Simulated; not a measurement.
Step 10 of a relaxation of a melt-quenched model of amorphous In18Ga18Zn18O72H4. It is a model cell: composition and starting density were chosen by hand, and all elements were melted together.

```
CELL_PARAMETERS angstrom
     12.00977     0.23753    -0.22135
      0.23753    12.00167     0.11694
     -0.22135     0.11694    11.74461
ATOMIC_POSITIONS crystal
  In 0.08748 0.46087 0.49217
  In 0.64185 0.46004 0.34575
  In 0.71872 0.26945 0.89356
  In 0.24859 0.62659 0.98299
  In 0.31472 0.62066 0.68585
  In 0.58289 0.85978 0.08467
  In 0.69270 0.50083 0.05786
  In 0.40026 0.36889 0.11907
  In 0.98634 0.14095 0.87142
  In 0.56039 0.02759 0.79814
  In 0.77310 0.17747 0.39652
  In 0.35959 0.89838 0.62068
  In 0.60139 0.55072 0.60397
  In 0.14542 0.36135 0.01666
  In 0.86696 0.36723 0.64348
  In 0.87666 0.79195 0.15527
  In 0.52068 0.71783 0.85555
  In 0.17753 0.95321 0.37633
  Ga 0.97038 0.57121 0.03177
  Ga 0.97173 0.09748 0.60305
  Ga 0.29853 0.83577 0.16516
  Ga 0.21010 0.49873 0.25944
  Ga 0.35626 0.38569 0.61056
  Ga 0.25090 0.22075 0.29153
  Ga 0.59392 0.26557 0.62525
  Ga 0.91229 0.90216 0.43726
  Ga 0.84288 0.89533 0.71403
  Ga 0.49685 0.64209 0.15304
  Ga 0.07616 0.87012 0.01867
  Ga 0.89621 0.29333 0.13731
  Ga 0.81599 0.03308 0.07643
  Ga 0.22222 0.16101 0.55842
  Ga 0.65484 0.19953 0.14648
  Ga 0.63557 0.99437 0.55290
  Ga 0.87235 0.66130 0.56481
  Ga 0.79253 0.64095 0.81706
  Zn 0.07071 0.07215 0.11732
  Zn 0.15122 0.31784 0.73467
  Zn 0.47452 0.90142 0.32975
  Zn 0.05151 0.55465 0.76084
  Zn 0.47786 0.46510 0.85694
  Zn 0.42619 0.08401 0.16215
  Zn 0.23607 0.11044 0.81027
  Zn 0.50544 0.21735 0.39762
  Zn 0.09299 0.72131 0.27735
  Zn 0.70415 0.95073 0.30768
  Zn 0.61845 0.72536 0.41296
  Zn 0.11038 0.73442 0.54003
  Zn 0.44950 0.22691 0.91537
  Zn 0.34441 0.66300 0.43075
  Zn 0.16780 0.82157 0.78389
  Zn 0.91941 0.50713 0.28527
  Zn 0.34836 0.93896 0.92233
  Zn 0.02856 0.17648 0.36480
  O  0.82869 0.83620 0.31784
  O  0.25987 0.94648 0.76774
  O  0.86914 0.27011 0.80684
  O  0.35963 0.95433 0.08722
  O  0.39546 0.09149 0.86430
  O  0.97532 0.63842 0.18480
  O  0.84299 0.78578 0.82490
  O  0.74980 0.88640 0.06886
  O  0.29333 0.25306 0.66267
  O  0.08980 0.53972 0.93213
  O  0.64587 0.63265 0.76508
  O  0.97092 0.75483 0.99192
  O  0.59097 0.67692 0.02786
  O  0.45372 0.48580 0.68746
  O  0.03799 0.41469 0.65924
  O  0.42587 0.75543 0.70808
  O  0.62946 0.15463 0.51694
  O  0.90461 0.26030 0.29603
  O  0.49446 0.62981 0.47251
  O  0.76982 0.51476 0.21936
  O  0.62398 0.41977 0.91563
  O  0.47158 0.31523 0.52968
  O  0.72832 0.64316 0.51351
  O  0.90118 0.43077 0.45521
  O  0.05965 0.82984 0.39895
  O  0.76025 0.09052 0.21601
  O  0.51904 0.88819 0.91155
  O  0.26318 0.49053 0.52678
  O  0.63414 0.25909 0.30036
  O  0.14395 0.83944 0.16639
  O  0.70093 0.11364 0.98655
  O  0.32472 0.38766 0.30942
  O  0.50328 0.21518 0.09000
  O  0.13661 0.24068 0.88335
  O  0.95333 0.95006 0.11437
  O  0.00866 0.03381 0.46125
  O  0.10577 0.15226 0.66558
  O  0.58494 0.20887 0.77762
  O  0.94035 0.01454 0.73468
  O  0.10059 0.01619 0.95808
  O  0.26664 0.02032 0.51392
  O  0.20061 0.79598 0.94576
  O  0.78246 0.00693 0.45813
  O  0.07857 0.44969 0.31356
  O  0.89799 0.82045 0.58174
  O  0.35698 0.70220 0.11041
  O  0.68894 0.38715 0.63708
  O  0.24499 0.48977 0.10516
  O  0.23107 0.63708 0.31533
  O  0.55495 0.75046 0.24801
  O  0.74750 0.31474 0.08373
  O  0.88101 0.21651 0.54517
  O  0.32377 0.86386 0.32095
  O  0.82706 0.57238 0.96083
  O  0.23951 0.45860 0.76079
  O  0.37180 0.36681 0.93790
  O  0.98645 0.40886 0.08591
  O  0.52426 0.48811 0.16005
  O  0.70193 0.96318 0.69953
  O  0.14227 0.09669 0.26368
  O  0.38902 0.14549 0.31267
  O  0.59673 0.89052 0.43998
  O  0.00487 0.62351 0.49397
  O  0.27006 0.75915 0.54224
  O  0.25248 0.26277 0.13583
  O  0.88296 0.57418 0.70593
  O  0.38320 0.60621 0.87659
  O  0.16895 0.24753 0.42983
  O  0.55955 0.98216 0.21261
  O  0.13641 0.68588 0.71133
  O  0.49406 0.00337 0.63066
  O  0.93848 0.16613 0.05223
  H  0.28055 0.43614 0.83346
  H  0.90129 0.35855 0.41613
  H  0.34815 0.41185 0.38665
  H  0.91758 0.77561 0.91939
```

Method: PBE, scalar-relativistic without spin-orbit coupling (plane waves to 420 eV, PAW). Sampling: the zone centre alone; Fermi-Dirac width 0.02 eV; no spin polarisation.

### Question
List the forces that the calculation returns.

### Answer

| atom | Fx | Fy | Fz |
|---|---|---|---|
| In1 | -0.05 | -0.05 | -0.05 |
| In2 | 0.19 | -0.07 | -0.16 |
| In3 | 0.03 | -0.02 | -0.07 |
| In4 | -0.06 | 0.18 | 0.11 |
| In5 | -0.02 | 0.10 | 0.04 |
| In6 | 0.02 | 0.08 | 0.15 |
| In7 | -0.02 | 0.03 | -0.03 |
| In8 | 0.04 | -0.04 | 0.16 |
| In9 | -0.02 | 0.02 | -0.02 |
| In10 | 0.05 | -0.04 | -0.03 |
| In11 | 0.10 | -0.02 | 0.05 |
| In12 | -0.03 | 0.06 | 0.04 |
| In13 | 0.08 | 0.03 | 0.04 |
| In14 | -0.10 | -0.10 | 0.00 |
| In15 | -0.11 | -0.01 | -0.02 |
| In16 | -0.06 | 0.09 | -0.12 |
| In17 | 0.13 | 0.02 | 0.05 |
| In18 | 0.06 | 0.04 | 0.02 |
| Ga19 | -0.10 | -0.04 | 0.04 |
| Ga20 | 0.05 | 0.02 | 0.02 |
| Ga21 | 0.01 | 0.03 | 0.03 |
| Ga22 | -0.06 | -0.11 | 0.09 |
| Ga23 | 0.12 | -0.07 | -0.12 |
| Ga24 | 0.01 | -0.09 | 0.01 |
| Ga25 | 0.08 | 0.05 | 0.02 |
| Ga26 | -0.01 | 0.05 | 0.02 |
| Ga27 | -0.01 | 0.02 | 0.04 |
| Ga28 | 0.05 | 0.04 | -0.02 |
| Ga29 | 0.04 | 0.00 | -0.02 |
| Ga30 | 0.03 | 0.06 | 0.00 |
| Ga31 | -0.05 | -0.05 | 0.10 |
| Ga32 | -0.05 | -0.08 | 0.00 |
| Ga33 | -0.03 | 0.00 | 0.13 |
| Ga34 | -0.01 | 0.02 | 0.00 |
| Ga35 | 0.05 | 0.01 | -0.01 |
| Ga36 | -0.05 | 0.01 | -0.02 |
| Zn37 | -0.01 | -0.02 | -0.01 |
| Zn38 | -0.07 | -0.08 | -0.02 |
| Zn39 | -0.04 | 0.05 | -0.05 |
| Zn40 | -0.04 | -0.10 | 0.00 |
| Zn41 | 0.06 | -0.13 | 0.08 |
| Zn42 | 0.05 | -0.08 | -0.03 |
| Zn43 | -0.20 | -0.08 | 0.00 |
| Zn44 | 0.01 | -0.04 | 0.00 |
| Zn45 | 0.02 | 0.00 | -0.02 |
| Zn46 | -0.06 | 0.08 | -0.13 |
| Zn47 | -0.14 | -0.18 | 0.04 |
| Zn48 | -0.05 | 0.02 | 0.01 |
| Zn49 | -0.01 | 0.05 | 0.05 |
| Zn50 | -0.04 | 0.06 | -0.14 |
| Zn51 | 0.07 | 0.12 | 0.00 |
| Zn52 | 0.05 | 0.03 | -0.02 |
| Zn53 | -0.01 | -0.05 | 0.08 |
| Zn54 | 0.09 | -0.02 | 0.06 |
| O55 | -0.06 | -0.07 | 0.07 |
| O56 | -0.02 | -0.06 | -0.02 |
| O57 | -0.01 | -0.06 | 0.03 |
| O58 | -0.03 | -0.06 | -0.08 |
| O59 | 0.07 | 0.04 | 0.04 |
| O60 | -0.01 | 0.02 | -0.04 |
| O61 | 0.02 | -0.02 | -0.03 |
| O62 | 0.01 | -0.02 | 0.01 |
| O63 | 0.04 | 0.09 | 0.01 |
| O64 | 0.06 | 0.03 | 0.02 |
| O65 | 0.01 | -0.02 | -0.03 |
| O66 | 0.08 | 0.03 | 0.09 |
| O67 | -0.05 | -0.02 | -0.01 |
| O68 | -0.10 | 0.02 | -0.05 |
| O69 | -0.09 | -0.01 | 0.08 |
| O70 | -0.06 | -0.12 | -0.04 |
| O71 | -0.01 | -0.01 | 0.02 |
| O72 | -0.04 | 0.03 | -0.03 |
| O73 | 0.52 | 0.18 | -0.03 |
| O74 | -0.05 | 0.00 | 0.16 |
| O75 | -0.07 | 0.05 | 0.01 |
| O76 | -0.05 | 0.05 | -0.07 |
| O77 | -0.11 | -0.05 | 0.01 |
| O78 | -0.08 | -0.07 | -0.09 |
| O79 | -0.03 | -0.01 | 0.00 |
| O80 | 0.04 | 0.00 | -0.07 |
| O81 | -0.01 | 0.01 | -0.03 |
| O82 | 0.09 | 0.14 | 0.21 |
| O83 | -0.06 | 0.02 | -0.06 |
| O84 | -0.01 | -0.01 | 0.04 |
| O85 | 0.03 | -0.03 | -0.09 |
| O86 | 0.06 | 0.21 | 0.18 |
| O87 | 0.00 | 0.10 | -0.07 |
| O88 | -0.02 | -0.02 | -0.03 |
| O89 | -0.02 | 0.00 | -0.03 |
| O90 | 0.02 | -0.02 | 0.03 |
| O91 | 0.07 | -0.02 | 0.01 |
| O92 | -0.02 | 0.00 | 0.04 |
| O93 | -0.03 | 0.02 | 0.04 |
| O94 | 0.00 | 0.06 | -0.02 |
| O95 | -0.04 | 0.01 | 0.00 |
| O96 | -0.04 | -0.04 | -0.03 |
| O97 | 0.02 | -0.01 | 0.01 |
| O98 | -0.01 | 0.03 | -0.06 |
| O99 | -0.02 | -0.02 | -0.03 |
| O100 | 0.00 | -0.06 | 0.01 |
| O101 | 0.04 | 0.06 | -0.03 |
| O102 | 0.02 | -0.03 | -0.10 |
| O103 | 0.02 | 0.00 | 0.01 |
| O104 | 0.02 | -0.08 | 0.04 |
| O105 | -0.02 | 0.00 | 0.01 |
| O106 | -0.04 | 0.02 | 0.00 |
| O107 | -0.01 | 0.03 | -0.04 |
| O108 | 0.07 | 0.00 | 0.04 |
| O109 | 0.07 | 0.16 | 0.18 |
| O110 | 0.02 | 0.07 | -0.03 |
| O111 | -0.04 | -0.06 | -0.03 |
| O112 | 0.00 | 0.01 | 0.00 |
| O113 | 0.05 | 0.03 | -0.05 |
| O114 | 0.02 | -0.02 | -0.04 |
| O115 | -0.09 | 0.04 | 0.04 |
| O116 | -0.05 | -0.03 | 0.06 |
| O117 | 0.00 | 0.06 | 0.02 |
| O118 | -0.11 | 0.01 | 0.10 |
| O119 | -0.04 | 0.04 | 0.05 |
| O120 | 0.05 | -0.01 | -0.02 |
| O121 | -0.02 | -0.03 | -0.05 |
| O122 | 0.00 | -0.06 | -0.05 |
| O123 | 0.03 | -0.08 | 0.02 |
| O124 | 0.08 | -0.07 | -0.06 |
| O125 | -0.01 | -0.02 | 0.02 |
| O126 | 0.02 | 0.01 | -0.03 |
| H127 | 0.09 | 0.04 | -0.21 |
| H128 | -0.03 | 0.05 | 0.04 |
| H129 | 0.02 | -0.20 | -0.30 |
| H130 | -0.08 | -0.05 | -0.03 |
(forces in eV/Å)
